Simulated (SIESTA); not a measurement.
A self-consistent single point of AlN (P6_3mc, 4 atoms in the cell) with SIESTA.

Level of theory: GGA PBE, numerical atomic orbitals DZP, PseudoDojo PBE standard norm-conserving potentials (rewritten from UPF to PSML) (SIESTA).

The change in words: lattice scaled by 0.98. Reference geometry:
```
AlN
1.0
    3.09324     0.00000     0.00000
   -1.54662     2.67882     0.00000
    0.00000     0.00000     4.96027
Al N
2 2
Direct
  0.66667   0.33333   0.49929
  0.33333   0.66667   0.99929
  0.66667   0.33333   0.88071
  0.33333   0.66667   0.38071
```

Reference input (self-consistent single point, DFT, GGA PBE, numerical atomic orbitals DZP, PseudoDojo PBE standard norm-conserving potentials (rewritten from UPF to PSML)): XC.functional = GGA; XC.authors = PBE; potentials = PseudoDojo PBE standard; PAO.BasisSize = DZP; PAO.EnergyShift = 0.01 Ry; MeshCutoff = 300 Ry; kgrid.MonkhorstPack = 6 6 4; OccupationFunction = FD; ElectronicTemperature = 20 meV; MaxSCFIterations = 150; SCF.Mixer.Method = Broyden; SCF.Mixer.Weight = 0.1. This run's input differs from it in these lines:

```diff
@@ -10,7 +10,7 @@
 %endblock ChemicalSpeciesLabel
-LatticeConstant              3.093237 Ang
+LatticeConstant              3.031372 Ang
 %block LatticeVectors
      1.000000000    0.000000000    0.000000000
-    -0.499999838    0.866025138    0.000000000
-     0.000000000    0.000000000    1.603584853
+    -0.500000000    0.866025351    0.000000000
+     0.000000000    0.000000000    1.603585109
 %endblock LatticeVectors
@@ -18,6 +18,6 @@
 %block AtomicCoordinatesAndAtomicSpecies
-     0.500000554    0.288674757    0.800653881  1
-    -0.000000392    0.577350381    1.602446308  1
-     0.500000554    0.288674757    1.412293216  2
-    -0.000000392    0.577350381    0.610500789  2
+     0.500000500    0.288674828    0.800654009  1
+    -0.000000500    0.577350523    1.602446564  1
+     0.500000500    0.288674828    1.412293442  2
+    -0.000000500    0.577350523    0.610500887  2
 %endblock AtomicCoordinatesAndAtomicSpecies
```

Output (repeated stretches shortened):

```
        iscf     Eharris(eV)        E_KS(eV)     FreeEng(eV)     dDmax    Ef(eV) dHmax(eV)
   scf:    1     -674.396828     -691.080220     -691.080220  1.545441 -6.398742  7.776004
   scf:    2     -694.467679     -692.850324     -692.850324  0.033725 -6.005888  5.845306
   scf:    3     -695.961225     -695.126153     -695.126153  0.105911 -4.877748  0.077283
   scf:    4     -695.127226     -695.126715     -695.126715  0.001265 -4.877821  0.052936
   scf:    5     -695.128017     -695.127506     -695.127506  0.009560 -4.831851  0.004304
   scf:    6     -695.127513     -695.127511     -695.127511  0.000691 -4.828793  0.000677
   scf:    7     -695.127511     -695.127511     -695.127511  0.000013 -4.828773  0.000608
SCF Convergence by DM+H criterion
max |DM_out - DM_in|         :     0.0000127139
max |H_out - H_in|      (eV) :     0.0006082235
SCF cycle converged after 7 iterations

Using DM_out to compute the final energy and forces

siesta: E_KS(eV) =             -695.1275

siesta: E_KS - E_eggbox =      -695.1275

siesta: Atomic forces (eV/Ang):
     1    0.000009   -0.000004   -0.039327
     2   -0.000009    0.000004   -0.039327
     3    0.000044   -0.000024    0.040112
     4   -0.000044    0.000024    0.040112
   Tot    0.000000    0.000000    0.001569
   Max    0.040112
   Res    0.022933    sqrt( Sum f_i^2 / 3N )
   Max    0.040112    constrained

Stress tensor Voigt[x,y,z,yz,xz,xy] (kbar):     -250.40     -250.41     -237.96        0.00        0.00       -0.00
(Free)E + p*V (eV/cell)     -689.1815
   [... lines left out ...]
siesta: FreeEng =      -695.127511
   [... lines left out ...]
siesta:    -0.156290   -0.000002    0.000000
siesta:    -0.000002   -0.156293    0.000000
siesta:     0.000000    0.000000   -0.148526

siesta: Cell volume =         38.684797 Ang**3

siesta: Pressure (static):
siesta:                Solid            Molecule  Units
siesta:           0.00167404          0.00167833  Ry/Bohr**3
siesta:           0.15370322          0.15409688  eV/Ang**3
siesta:         246.25970757        246.89042756  kBar
```

The run converged in 7 iterations. Against the reference run the free energy rises by 62.8 meV/atom, the pressure goes from 9.34 to 24.63 GPa, the largest force goes from 0.020 to 0.040 eV/Å and the gap on the mesh goes from 4.484 to 4.998 eV.

The starting cell comes from a database of computed structures (which also holds hypothetical and non-ambient phases and stackings), without a prior relaxation at this level. Its lattice was rescaled by a random factor within 2.5 % of one. For this run, on top of that: lattice scaled by 0.98. Values carry the incompleteness of an atom-centred basis. With a pressure of about 25 GPa the cell is away from its equilibrium volume at this level.

Cost on one core of a shared machine: roughly 60 s.
